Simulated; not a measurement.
Adsorption energy and surface dipole of H on the unreconstructed (0001) surface of MoP (top plane Mo), one in a 2x2 cell, started at the site 'over P at depth 1.4 Å', worked from the runs' numbers; total energies count from the potentials' own zero.

Computed with RPBE, at the PBE geometry (plane waves to 420 eV, PAW).

Slab: 29 atoms, 9.4 Å thick at the start under the adsorbate (thin: gaps and levels are the slab's own); k 5x5x1, smearing 0.1 eV, dipole-corrected; single point; on the structure that PBE left; no spin, no spin-orbit, no U, no dispersion correction.

| quantity | value |
|---|---|
| slab with the adsorbate | -88534.108 eV |
| clean slab, same cell and mesh | -88517.604 eV |
| reference, ½ H2(g) | -16.036 eV |
| area of the cell | 36.42 Å² |
| shift of the top vacuum level on adsorption | 0.052 eV |

Q: What is the adsorption energy against this reference?

A: E(slab + adsorbate) − E(slab) − E(reference) = -0.47 eV, so the adsorbate is more stable on the surface than in the reference, at a coverage of 2.75 a nm².

Q: What dipole does the adsorbate add along the outward normal (Helmholtz relation, ε₀ = 0.005526 e/(V·Å))?

A: p = −ε₀·A·ΔV = -0.010 e·Å = -0.05 D; its negative end points to the vacuum, which raises the vacuum level.
